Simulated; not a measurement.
## A computed series for Mg: thickness series

The reference is Mg in the hcp (Mg type) structure (space group P6_3/mmc, No. 194; a = 3.1731 Å, c = 5.1825 Å). Axes: x lies along a and z along c of the hexagonal cell.

Free-standing slabs (1 atom(s) a layer) normal to the z axis with 15 Å of vacuum; in-plane cell held at bulk.

Level of theory: r2SCAN, spin-orbit coupling left out.

Notes on the quantities. excess energy per area of both faces: slab less bulk energy over the cell's area: twice a surface energy; uncertain by up to 0.1 J/m²; layer's space group: with vacuum.

```json
[
 {"change": "base", "thickness between the outermost nuclei": "–", "excess energy per area of both faces": "–", "shortest interatomic distance": "3.173 Å", "layer's space group": "–"},
 {"change": "1 layer", "thickness between the outermost nuclei": "–", "excess energy per area of both faces": "–", "shortest interatomic distance": "3.173 Å", "layer's space group": "P6/mmm (No. 191)"},
 {"change": "2 layers", "thickness between the outermost nuclei": "2.62 Å", "excess energy per area of both faces": "[?]", "shortest interatomic distance": "3.173 Å", "layer's space group": "P-3m1 (No. 164)"},
 {"change": "3 layers", "thickness between the outermost nuclei": "5.18 Å", "excess energy per area of both faces": "1.26 J/m²", "shortest interatomic distance": "3.173 Å", "layer's space group": "P-6m2 (No. 187)"},
 {"change": "4 layers", "thickness between the outermost nuclei": "7.85 Å", "excess energy per area of both faces": "1.2 J/m²", "shortest interatomic distance": "3.173 Å", "layer's space group": "P-3m1 (No. 164)"},
 {"change": "5 layers", "thickness between the outermost nuclei": "10.39 Å", "excess energy per area of both faces": "1.2 J/m²", "shortest interatomic distance": "3.173 Å", "layer's space group": "P-6m2 (No. 187)"},
 {"change": "6 layers", "thickness between the outermost nuclei": "12.97 Å", "excess energy per area of both faces": "1.2 J/m²", "shortest interatomic distance": "3.167 Å", "layer's space group": "P-3m1 (No. 164)"},
 {"change": "7 layers", "thickness between the outermost nuclei": "15.54 Å", "excess energy per area of both faces": "1.2 J/m²", "shortest interatomic distance": "[?]", "layer's space group": "P-6m2 (No. 187)"}
]
```

Task: Some entries are withheld; estimate them.

Result: 
- 2 layers, excess energy per area of both faces: 1.30 J/m²
- 7 layers, shortest interatomic distance: 3.165 Å

Slab and bulk use different k-meshes, which limits the precision of the excess energy. Stability against distortions was not tested.
